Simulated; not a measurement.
CdSe under load (space group P6_3mc), PBE with spin-orbit coupling, rigid bands. Condition of this run: hydrostatic pressure of -2.1 GPa (compression positive) (the target of the relaxation). Band gap 0.45 eV, N_c = 3.90e17 cm⁻³ and N_v = 2.55e19 cm⁻³ at 300 K, conductivity masses along y (a = (4.37, 0.00, 0.00) Å; b = (-2.18, 3.78, 0.00) Å; c = (0.00, 0.00, 7.13) Å) of 0.0696 mₑ (electrons) and 0.975 mₑ (holes). Take k_BT = 0.02585 eV.

Task: What thermal injection velocity √(2k_BT/πm) limits a ballistic channel along the direction named?

Result: 2.04e7 cm/s for electrons and 5.45e6 cm/s for holes, a ratio of √(m_h/m_e) = 3.74, for dilute carriers.

Task: What built-in voltage has an abrupt junction with N_A = 1e16 and N_D = 1e17 cm⁻³, all dopants ionised?

Result: V_bi = E_g/e − (k_BT/e) ln(N_c N_v/(N_A N_D)) = 0.45 − 0.02585 × 9.20 = 0.21 V, for the computed gap.

Task: Find the intrinsic carrier density and the intrinsic Fermi level.

Result: n_i = √(N_c N_v) exp(−E_g/2k_BT) = 3.15e18 × exp(−8.70) = 5.2e14 cm⁻³. The level lies (k_BT/2) ln(N_v/N_c) = 54 meV from mid-gap (positive towards the conduction band). Each 0.1 eV added to the gap lowers n_i by a factor of 6.9.

Rigid bands with the computed gap; masses take one relaxation time for all states. Geometry: cell and atoms relaxed with PBEsol.
